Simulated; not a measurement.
## Response to strain in CuAu

The parent structure is CuAu (space group P4/mmm, No. 123; relaxed with 0.1 eV smearing).

```xyz
2
Lattice="2.8694 0.0000 0.0000 0.0000 2.8694 0.0000 0.0000 0.0000 3.6452" Properties=species:S:1:pos:R:3 pbc="T T T"
Cu     0.0000     0.0000     0.0000
Au     1.4347     1.4347     1.8226
```

Cartesian axes are those of the cell as printed.

Strains are applied to the cell and any free atomic positions relax.

Level of theory: DFT with PBE, PAW potentials and a 420 eV plane-wave cutoff, no spin-orbit coupling.

Notes on the quantities. energy relative to the base: free energy F.

```tsv
change	volume per atom	energy relative to the base
base	15.01 Å³	0 meV/atom
tensor shear ε_xz = +0.29 %	15.01 Å³	+0.1 meV/atom
tensor shear ε_xz = +1.71 %	15.00 Å³	+3.2 meV/atom
tensor shear ε_xz = +1.43 %	15.00 Å³	+2.2 meV/atom
tensor shear ε_xz = +1.14 %	15.00 Å³	+1.4 meV/atom
tensor shear ε_xz = +0.57 %	15.01 Å³	+0.4 meV/atom
tensor shear ε_xz = +0.86 %	15.01 Å³	+0.8 meV/atom
tensor shear ε_xz = +2.00 %	15.00 Å³	+4.4 meV/atom
```

Stability against distortions was not tested. All final runs are without spin polarisation.
